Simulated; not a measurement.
L1₂ (Cu3Au-type) Pd3Fe was calculated with rVV10 (PAW).

Input:

Input:
```yaml
crystal:
  lattice:
    - [3.9165306555, 0.0, 0.0]
    - [0.0, 3.9165306555, 0.0]
    - [0.0, 0.0, 3.9165306555]
  atoms:
    - { symbol: Fe, position: [0.0, 0.0, 0.0], spin: 3.0 }
    - { symbol: Pd, position: [0.0, 0.5, 0.5], spin: 0.0 }
    - { symbol: Pd, position: [0.5, 0.0, 0.5], spin: 0.0 }
    - { symbol: Pd, position: [0.5, 0.5, 0.0], spin: 0.0 }
basis:
  ecutwfc: 520
  ecutrho_ratio: 4
  xc_grid: 2
kpoints:
  mp_grid: { grid: [14, 14, 14] }
hamiltonian:
  xc: { exchange: rpw86, correlation: pbe }
  dispersion: rvv10
  pseudopotentials: { kind: paw }
scf:
  occupations: { method: fermi_dirac, width: 0.05 }
  convergence: { dr2_threshold: 0.0000000004 }
output:
  forces: true
  stress: true
  eigenvalues: true
magnetization:
  spin_polarized: true
```

The run printed, among other lines:

```
Crystal: 4 atoms, lattice volume = 60.076 Å³
Basis set: ecut = 520 eV, 1647 PW (Γ), exchange–correlation on 60×60×60 points (8 copies of the dense FFT grid, shifted against one another)
Bands: 44, of which v1, the nominal top of the filled ones, is band 35 counted from 1 (34 counted from 0)
Symmetry: 48 space group operations
Space group: Pm-3m (ITA 221), of the structure as read, at distance tolerance 3.9e-5 Å
k-points: 120 of 2744
Initial density: superposition of atomic densities (chi_scale 0.1, normalization cell)
Functional: x = rpw86, c = pbe(β = 0.06672455060314922) + rvv10(b = 6.3, C = 0.0093)
spin=Collinear: Kerker preconditioning applied to the charge; magnetization (m = ρ↑ − ρ↓) channel mixes plain (no charge-response kernel on spin).
SCF 1 converged in 15 iterations: F = -25544.579459 eV  dr2 = 1.02e-10
SCF converged after 15 iterations
Magnetization: 4.2529 μB (37.1265 up, 32.8735 down)
Free energy (F): -25544.579459 eV
Internal energy: -25544.553071 eV  (E = F + TS)
E sigma→0 (E₀):  -25544.566265 eV
Fermi energy:    18.289257 eV
--- Forces (eV/Å), atoms counted from 1 ---
  atom   1  Fe    -0.00000000     0.00000000    -0.00000000
  atom   2  Pd     0.00000000     0.00000000     0.00000000
  atom   3  Pd     0.00000000    -0.00000000     0.00000000
  atom   4  Pd    -0.00000000     0.00000000     0.00000000
--- Stress (GPa, compression-positive) ---
       -0.000693       0.000000       0.000000
        0.000000      -0.000693       0.000000
        0.000000       0.000000      -0.000693
  P = ⅓ Tr σ = -0.0007 GPa (-0.007 kbar)
```

The PAW data were made under PBE.

Computing time: around 70 core-seconds (rough).

The program is a quantum-chemistry and plane-wave code.
